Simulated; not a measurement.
Band offsets of ZnO less AlN at a (10-10) junction, both in the wurtzite type on the lattice of ZnO, plain interfaces, from a 5/5 superlattice relaxed at PBE. r2SCAN ran on that geometry too. HSE06 ran only on the bulk cells of the two materials, as relaxed at PBE on the lattice of ZnO, with coarser meshes; the line-up of the potentials across the junction is then PBE's.

Values marked by level come from PBE (plane waves to 420 eV, PAW); r2SCAN (plane waves to 500 eV, PAW); HSE06 (plane waves to 420 eV, PAW). Geometries and values that name no level are of the first. No spin–orbit coupling; PBE gaps are too small against experiment. Its k-point mesh 7×5×1, Fermi–Dirac width 0.01 eV. HSE06 ran on meshes of its own (6×4×4); its edges and gaps are taken over the mesh and over extra points off it, mostly where PBE has its edges.

```csv
level,valence offset (eV),conduction offset (eV),alignment
PBE,-0.30,-2.72,type II
r2SCAN,-0.37,-2.97,type II
"HSE06 edges, PBE line-up",…,…,…
```

### Question
Complete the blanks.

### Answer

- HSE06 edges, PBE line-up, valence offset (eV): -0.65
- HSE06 edges, PBE line-up, conduction offset (eV): -2.69
- HSE06 edges, PBE line-up, alignment: type II

Against the last row, PBE's valence offset differs by +0.35 eV and its conduction offset by -0.03 eV (PBE less that row).
